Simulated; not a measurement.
A 143-atom cell of B vacancy in TiB2 (P6/mmm), charge 0, off equilibrium (a step of a relaxation). All values below come from PBE, PAW (plane waves to 420 eV). 4×4×4 Γ-centred k-points, no spin polarisation. The relaxation began from host sites. No random moves were made, so the site's symmetry is held.

```
143
Lattice="12.128 0.000 0.000 -6.064 10.503 0.000 0.000 0.000 9.673" Properties=species:S:1:pos:R:3 pbc="T T T"
Ti     0.000     0.000     0.000
B      1.516     0.875     1.612
Ti     0.000     0.000     3.224
B      0.000     1.750     4.836
B      1.516     0.875     4.836
Ti     0.000     0.000     6.448
B      0.000     1.750     8.060
B      1.516     0.875     8.060
Ti    -1.516     2.626     0.000
B     -1.516     4.376     1.612
B      0.000     3.501     1.612
Ti    -1.516     2.626     3.224
B     -1.516     4.376     4.836
B      0.000     3.501     4.836
Ti    -1.516     2.626     6.448
B     -1.516     4.376     8.060
B      0.000     3.501     8.060
Ti    -3.032     5.252     0.000
B     -3.032     7.002     1.612
B     -1.516     6.127     1.612
Ti    -3.032     5.252     3.224
B     -3.032     7.002     4.836
B     -1.516     6.127     4.836
Ti    -3.032     5.252     6.448
B     -3.032     7.002     8.060
B     -1.516     6.127     8.060
Ti    -4.548     7.877     0.000
B     -4.548     9.628     1.612
B     -3.032     8.753     1.612
Ti    -4.548     7.877     3.224
B     -4.548     9.628     4.836
B     -3.032     8.753     4.836
Ti    -4.548     7.877     6.448
B     -4.548     9.628     8.060
B     -3.032     8.753     8.060
Ti     3.032     0.000     0.000
B      3.032     1.750     1.612
B      4.548     0.875     1.612
Ti     3.032     0.000     3.224
B      3.032     1.750     4.836
B      4.548     0.875     4.836
Ti     3.032     0.000     6.448
B      3.032     1.750     8.060
B      4.548     0.875     8.060
Ti     1.516     2.626     0.000
B      1.516     4.376     1.612
B      3.032     3.501     1.612
Ti     1.516     2.626     3.224
B      1.516     4.376     4.836
B      3.032     3.501     4.836
Ti     1.516     2.626     6.448
B      1.516     4.376     8.060
B      3.032     3.501     8.060
Ti     0.000     5.252     0.000
B      0.000     7.002     1.612
B      1.516     6.127     1.612
Ti     0.000     5.252     3.224
B      0.000     7.002     4.836
B      1.516     6.127     4.836
Ti     0.000     5.252     6.448
B      0.000     7.002     8.060
B      1.516     6.127     8.060
Ti    -1.516     7.877     0.000
B     -1.516     9.628     1.612
B      0.000     8.753     1.612
Ti    -1.516     7.877     3.224
B     -1.516     9.628     4.836
B      0.000     8.753     4.836
Ti    -1.516     7.877     6.448
B     -1.516     9.628     8.060
B      0.000     8.753     8.060
Ti     6.064     0.000     0.000
B      6.064     1.750     1.612
B      7.580     0.875     1.612
Ti     6.064     0.000     3.224
B      6.064     1.750     4.836
B      7.580     0.875     4.836
Ti     6.064     0.000     6.448
B      6.064     1.750     8.060
B      7.580     0.875     8.060
Ti     4.548     2.626     0.000
B      4.548     4.376     1.612
B      6.064     3.501     1.612
Ti     4.548     2.626     3.224
B      4.548     4.376     4.836
B      6.064     3.501     4.836
Ti     4.548     2.626     6.448
B      4.548     4.376     8.060
B      6.064     3.501     8.060
Ti     3.032     5.252     0.000
B      3.032     7.002     1.612
B      4.548     6.127     1.612
Ti     3.032     5.252     3.224
B      3.032     7.002     4.836
B      4.548     6.127     4.836
Ti     3.032     5.252     6.448
B      3.032     7.002     8.060
B      4.548     6.127     8.060
Ti     1.516     7.877     0.000
B      1.516     9.628     1.612
B      3.032     8.753     1.612
Ti     1.516     7.877     3.224
B      1.516     9.628     4.836
B      3.032     8.753     4.836
Ti     1.516     7.877     6.448
B      1.516     9.628     8.060
B      3.032     8.753     8.060
Ti     9.096     0.000     0.000
B      9.096     1.750     1.612
B     10.612     0.875     1.612
Ti     9.096     0.000     3.224
B      9.096     1.750     4.836
B     10.612     0.875     4.836
Ti     9.096     0.000     6.448
B      9.096     1.750     8.060
B     10.612     0.875     8.060
Ti     7.580     2.626     0.000
B      7.580     4.376     1.612
B      9.096     3.501     1.612
Ti     7.580     2.626     3.224
B      7.580     4.376     4.836
B      9.096     3.501     4.836
Ti     7.580     2.626     6.448
B      7.580     4.376     8.060
B      9.096     3.501     8.060
Ti     6.064     5.252     0.000
B      6.064     7.002     1.612
B      7.580     6.127     1.612
Ti     6.064     5.252     3.224
B      6.064     7.002     4.836
B      7.580     6.127     4.836
Ti     6.064     5.252     6.448
B      6.064     7.002     8.060
B      7.580     6.127     8.060
Ti     4.548     7.877     0.000
B      4.548     9.628     1.612
B      6.064     8.753     1.612
Ti     4.548     7.877     3.224
B      4.548     9.628     4.836
B      6.064     8.753     4.836
Ti     4.548     7.877     6.448
B      4.548     9.628     8.060
B      6.064     8.753     8.060
```

### Question
Which atoms (counted from 1) feel the largest forces, and how much energy is released by the end of this relaxation?

### Answer

```tsv
atom	Fx	Fy	Fz	size (eV/Å)
B2	0.38	-0.22	0.00	0.44
B110	-0.38	-0.22	0.00	0.44
B11	0.00	0.44	0.00	0.44
```
Relaxation lowers the energy by 0.069 eV.
